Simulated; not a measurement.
Effect of Mo on a Nb site (arrangement B) on Nb

Consider a 12-atom supercell of Nb in the bcc (W type) structure (space group Im-3m, No. 229; a = 3.310 Å) at its relaxed geometry.

It is then changed as follows: one Nb atom is replaced by Mo, atoms relaxed at fixed cell, starting from a slightly rattled geometry.

Computed with PBE (plane waves to 420 eV, PAW, no spin-orbit coupling). k-mesh 7×7×5 (Γ-centred); smearing 0.05 eV (Fermi–Dirac).

```csv
quantity,base,changed,shift
pressure,0.2 GPa,-2.0 GPa,-2.2 GPa
largest displacement of a host atom from its site in the perfect cell,–,0.05 Å,–
mean distance from the defect site to its nearest host atoms,2.87 Å,2.83 Å,-0.033 Å
```

Final structure:

```
CELL_PARAMETERS angstrom
     -3.30962     3.30962     3.30962
      3.30962    -3.30962     3.30962
      4.96443     4.96443    -1.65481
ATOMIC_POSITIONS crystal
  Mo 0.00022 0.00034 0.00026
  Nb 0.00025 0.50038 0.00022
  Nb 0.50023 0.00031 0.00029
  Nb 0.50023 0.50034 0.00024
  Nb 0.32785 0.32789 0.32683
  Nb 0.16447 0.16455 0.67211
  Nb 0.33485 0.83269 0.33438
  Nb 0.16791 0.66581 0.66620
  Nb 0.83261 0.33485 0.33426
  Nb 0.66570 0.16796 0.66617
  Nb 0.83607 0.83610 0.32832
  Nb 0.67266 0.67275 0.67368
```

The cell is small, so the values are those of an ordered compound at a high defect concentration; dilute-limit values will differ. All final runs are without spin polarisation. An odd electron count without spin: Nb11Mo. The defect cell is not spin-polarised.

The program is a first-principles code.
